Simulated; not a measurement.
The parent structure is KNbO₃ (space group P4mm, No. 99).

```yaml
crystal:
  lattice:
    - [3.96946, 0.00000, 0.00000]
    - [0.00000, 3.96946, 0.00000]
    - [0.00000, 0.00000, 4.06675]
  atoms:
    - { symbol: Nb, position: [0.50000, 0.50000, 0.44851] }
    - { symbol: K, position: [0.00000, 0.00000, 0.93368] }
    - { symbol: O, position: [0.50000, 0.50000, 0.90579] }
    - { symbol: O, position: [0.50000, 0.00000, 0.40901] }
    - { symbol: O, position: [0.00000, 0.50000, 0.40901] }
```

Level of theory: PBEsol (plane waves to 420 eV, PAW, scalar-relativistic without spin-orbit coupling).

Before the change:

The volume per atom is 12.82 Å³, the c/a ratio is 1.025 and the width of the top valence band is 1.35 eV. The band gap is 1.57 eV.

Perturbation: a hydrostatic pressure of 1.5 GPa.

Problem. What does the calculation give for the volume per atom after the change?

Solution. The volume per atom decreases by 0.14 Å³ to 12.68 Å³.

Problem. What does the calculation give for the c/a ratio after the change?

Solution. The c/a ratio shrinks by 0.0051, from 1.025 to 1.019.

Problem. Predict the new width of the top valence band.

Solution. The width of the top valence band stays essentially unchanged (1.35 eV against 1.34 eV).

Problem. How does this affect the band gap?

Solution. The band gap hardly moves (1.57 eV against 1.58 eV).

Load acts through the strain it causes; cell and atoms are relaxed under it. Whether these cells are dynamically stable was not tested. This is not the structure that KNbO3 has at room temperature and ambient pressure.

The program is an electronic-structure code.
